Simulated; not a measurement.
Starting structure for Ge on a Ga site (surface) in a 2x2 cell of the 1x1 (10-10) surface of wurtzite GaN (cut with top plane Ga + N).

Host crystal: wurtzite GaN, with a band gap (PBE, scalar-relativistic without spin-orbit coupling).

```yaml
crystal:
  lattice:
    - [6.43695, 0.00000, 0.00000]
    - [0.00000, 10.48619, 0.00000]
    - [0.00000, 0.00000, 28.50000]
  atoms:
    - { symbol: Ga, position: [0.25000, 0.51406, 0.34683] }
    - { symbol: Ga, position: [0.25000, 0.01406, 0.34683] }
    - { symbol: Ga, position: [0.75000, 0.51406, 0.34683] }
    - { symbol: Ga, position: [0.75000, 0.01406, 0.34683] }
    - { symbol: N, position: [0.25000, 0.18665, 0.33765] }
    - { symbol: N, position: [0.25000, 0.68665, 0.33765] }
    - { symbol: N, position: [0.75000, 0.18665, 0.33765] }
    - { symbol: N, position: [0.75000, 0.68665, 0.33765] }
    - { symbol: Ga, position: [0.00000, 0.24634, 0.36591] }
    - { symbol: Ga, position: [0.00000, 0.74634, 0.36591] }
    - { symbol: Ga, position: [0.50000, 0.24634, 0.36591] }
    - { symbol: Ga, position: [0.50000, 0.74634, 0.36591] }
    - { symbol: N, position: [0.00000, 0.43417, 0.36879] }
    - { symbol: N, position: [0.00000, 0.93417, 0.36879] }
    - { symbol: N, position: [0.50000, 0.43417, 0.36879] }
    - { symbol: N, position: [0.50000, 0.93417, 0.36879] }
    - { symbol: Ga, position: [0.00000, 0.50002, 0.43656] }
    - { symbol: Ga, position: [0.00000, 0.00002, 0.43656] }
    - { symbol: Ga, position: [0.50000, 0.50002, 0.43656] }
    - { symbol: Ga, position: [0.50000, 0.00002, 0.43656] }
    - { symbol: N, position: [0.00000, 0.18716, 0.43473] }
    - { symbol: N, position: [0.00000, 0.68716, 0.43473] }
    - { symbol: N, position: [0.50000, 0.18716, 0.43473] }
    - { symbol: N, position: [0.50000, 0.68716, 0.43473] }
    - { symbol: Ga, position: [0.25000, 0.24742, 0.46645] }
    - { symbol: Ga, position: [0.25000, 0.74742, 0.46645] }
    - { symbol: Ga, position: [0.75000, 0.24742, 0.46645] }
    - { symbol: Ga, position: [0.75000, 0.74742, 0.46645] }
    - { symbol: N, position: [0.25000, 0.43618, 0.46737] }
    - { symbol: N, position: [0.25000, 0.93618, 0.46737] }
    - { symbol: N, position: [0.75000, 0.43618, 0.46737] }
    - { symbol: N, position: [0.75000, 0.93618, 0.46737] }
    - { symbol: Ga, position: [0.25000, 0.49742, 0.53355] }
    - { symbol: Ga, position: [0.25000, 0.99742, 0.53355] }
    - { symbol: Ga, position: [0.75000, 0.49742, 0.53355] }
    - { symbol: Ga, position: [0.75000, 0.99742, 0.53355] }
    - { symbol: N, position: [0.25000, 0.18618, 0.53263] }
    - { symbol: N, position: [0.25000, 0.68618, 0.53263] }
    - { symbol: N, position: [0.75000, 0.18618, 0.53263] }
    - { symbol: N, position: [0.75000, 0.68618, 0.53263] }
    - { symbol: Ga, position: [0.00000, 0.25002, 0.56344] }
    - { symbol: Ga, position: [0.00000, 0.75002, 0.56344] }
    - { symbol: Ga, position: [0.50000, 0.25002, 0.56344] }
    - { symbol: Ga, position: [0.50000, 0.75002, 0.56344] }
    - { symbol: N, position: [0.00000, 0.43716, 0.56527] }
    - { symbol: N, position: [0.00000, 0.93716, 0.56527] }
    - { symbol: N, position: [0.50000, 0.43716, 0.56527] }
    - { symbol: N, position: [0.50000, 0.93716, 0.56527] }
    - { symbol: Ga, position: [0.00000, 0.49634, 0.63409] }
    - { symbol: Ga, position: [0.00000, 0.99634, 0.63409] }
    - { symbol: Ga, position: [0.50000, 0.49634, 0.63409] }
    - { symbol: Ga, position: [0.50000, 0.99634, 0.63409] }
    - { symbol: N, position: [0.00000, 0.18417, 0.63121] }
    - { symbol: N, position: [0.00000, 0.68417, 0.63121] }
    - { symbol: N, position: [0.50000, 0.18417, 0.63121] }
    - { symbol: N, position: [0.50000, 0.68417, 0.63121] }
    - { symbol: Ge, position: [0.25000, 0.26406, 0.65317] }
    - { symbol: Ga, position: [0.25000, 0.76406, 0.65317] }
    - { symbol: Ga, position: [0.75000, 0.26406, 0.65317] }
    - { symbol: Ga, position: [0.75000, 0.76406, 0.65317] }
    - { symbol: N, position: [0.25000, 0.43665, 0.66235] }
    - { symbol: N, position: [0.25000, 0.93665, 0.66235] }
    - { symbol: N, position: [0.75000, 0.43665, 0.66235] }
    - { symbol: N, position: [0.75000, 0.93665, 0.66235] }
```

Method: PBE (plane waves to 420 eV, PAW).

Model: 64-atom slab, 9.3 Å thick at the start (thin: gaps and levels are the slab's own), 3x2x1 mesh, Fermi-Dirac 0.01 eV, dipole correction, 16 atoms held, the rest relaxed; start symmetry kept, larger cells not searched; spin-polarised, no spin-orbit, no U. Held atoms (counted from 1): 1, 2, 3, 4, 5, 6, 7, 8, 9, 10, 11, 12, 13, 14, 15, 16.

Question: Which atoms move most when this structure relaxes, how far, and what energy is gained?

Answer: the energy falls by 0.61 eV. The run ends with a moment of 1.0 μB a cell. Moves over a fifth of the largest (Å, atoms counted from 1):

```json
[
 {"atom": "Ge57", "Δx": "0.00", "Δy": "-0.12", "Δz": "0.36"},
 {"atom": "N61", "Δx": "0.00", "Δy": "-0.11", "Δz": "-0.15"}
]
```

Path of the relaxation:

| step | E − E_final (eV) |
|---|---|
| 1 | 0.608 |
| 2 | 0.166 |
| 3 | 0.024 |
| 4 | 0.005 |
| 5 | 0.000 |
| 6 | 0.000 |
